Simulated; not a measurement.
For TiRh (P4/mmm, No. 123), PBE (plane waves, PAW) gives:

| Item | Value |
|---|---|
| lattice constant a | 2.961 Å |
| lattice parameter c | 3.419 Å |
| cohesive energy | 6.24 eV/atom |

### Question
What does r²SCAN (PAW) give for the same quantities?

### Answer

- lattice constant a: 2.945 Å (decreases by 0.5 %)
- lattice parameter c: 3.396 Å (falls by 0.7 %)
- cohesive energy: 5.85 eV/atom (drops by 0.39 eV/atom)

Changes are worked out from the printed values.

Unless a cell is named, each level is at its own relaxed cell (PBE 14.98, r²SCAN 14.72 Å³/atom).

The crystal itself was run without spin with r²SCAN; a magnetic state was not tried in these runs.

The program's density-functional and Hartree–Fock values are scalar-relativistic unless marked +SOC, with PAW data made under PBE.
